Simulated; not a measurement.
# How far PBE and PBEsol part for Y, uniaxial strain ε_yy = +0.90 %

The parent structure is Y in the hcp (Mg type) structure (space group P6_3/mmc, No. 194; a = 3.652 Å, c = 5.703 Å; relaxed with 0.1 eV smearing). Axes: x lies along a and z along c of the hexagonal cell.

(Cell as relaxed with PBE.)

Levels (PAW): PBE (420 eV, scalar-relativistic without spin-orbit coupling); PBEsol (420 eV, spin-orbit coupling left out).

Each level relaxes its own structure.

```
base                      PBE    PBEsol
-------------------  --------  --------
volume per atom      32.94 Å³  31.38 Å³
lattice parameter a   3.652 Å   3.594 Å
band gap                 zero      zero
```

It is then changed as follows: uniaxial strain ε_yy = +0.90 %, all other strain components held at zero; the atoms relax in the strained cell.

```json
[
 {"quantity": "energy relative to the base (free energy F)", "PBE": "+0.6 meV/atom", "PBEsol": "+0.6 meV/atom"},
 {"quantity": "band gap", "PBE": "zero", "PBEsol": "zero"},
 {"quantity": "shortest interatomic distance", "PBE": "3.550 Å", "PBEsol": "3.493 Å"},
 {"quantity": "pressure (mean of the normal stresses, compression positive)", "PBE": "-0.4 GPa", "PBEsol": "-0.4 GPa"}
]
```

PBE's shortest interatomic distance lies 0.0575 Å above PBEsol's (1.6 %); the two agree on the energy relative to the base, band gap and pressure. Neither level is exact; PBEsol is the comparison here, not a measurement.

Stability against distortions was not tested. All final runs are without spin polarisation.
